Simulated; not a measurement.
Take MgTe in the zinc blende structure (space group F-43m, No. 216; a = 6.509 Å) as the base. Axes: x, y, z lie along the cube axes.

Level of theory: PBE, scalar-relativistic without spin-orbit coupling.

Strains are applied to the cell and any free atomic positions relax.

One change was made to it. Results:

```json
[
 {"quantity": "band gap", "base": "2.33 eV", "after": "2.26 eV"},
 {"quantity": "shortest interatomic distance", "base": "2.819 Å", "after": "2.813 Å"},
 {"quantity": "energy relative to the base (free energy F)", "base": "0 meV/atom", "after": "+1.0 meV/atom"},
 {"quantity": "valence-band top at Γ (three highest levels, from the VBM)", "base": "0.00, 0.00, 0.00 eV", "after": "0.00, -0.07, -0.13 eV"}
]
```

Q: Which of these changes matches the shifts?
(A) tensor shear ε_xy = +2.00 %
(B) tensor shear ε_xy = +1.14 %
(C) tensor shear ε_xy = +0.29 %
(D) tensor shear ε_xy = +1.71 %

A: B, tensor shear ε_xy = +1.14 %. For comparison, the band gap in the other runs: tensor shear ε_xy = +1.71 % gives 2.21 eV; tensor shear ε_xy = +0.29 % gives 2.31 eV; tensor shear ε_xy = +2.00 % gives 2.19 eV.

With Te present, leaving out spin-orbit coupling can change the band edges. Stability against distortions was not tested.
